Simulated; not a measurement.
Take BaAlSiH (space group P3m1, No. 156; a = 4.291 Å, c = 5.110 Å; a cell from a computed database, its experimental status unchecked) as the base.

(Cell as relaxed with PBE-D3(BJ).)

Levels (PAW, earlier PAW set): PBE-D3(BJ) (420 eV, no SOC); r2SCAN+rVV10 (500 eV, no spin-orbit coupling).

Each level relaxes its own structure.

| base | PBE-D3(BJ) | r2SCAN+rVV10 |
|---|---|---|
| volume per atom | 20.37 Å³ | 20.97 Å³ |
| lattice parameter a | 4.291 Å | 4.309 Å |

It is then changed as follows: a hydrostatic pressure of 4.5 GPa.

| quantity | PBE-D3(BJ) | r2SCAN+rVV10 |
|---|---|---|
| lattice parameter a | 4.228 Å | 4.239 Å |
| c/a ratio | 1.151 | 1.180 |

PBE-D3(BJ)'s lattice parameter a lies 0.011 Å below r2SCAN+rVV10's (0.3 %); PBE-D3(BJ)'s c/a ratio lies 0.0297 below r2SCAN+rVV10's. Neither level is exact; r2SCAN+rVV10 is the comparison here, not a measurement.

Load acts through the strain it causes; cell and atoms are relaxed under it. Whether these cells are dynamically stable was not tested.
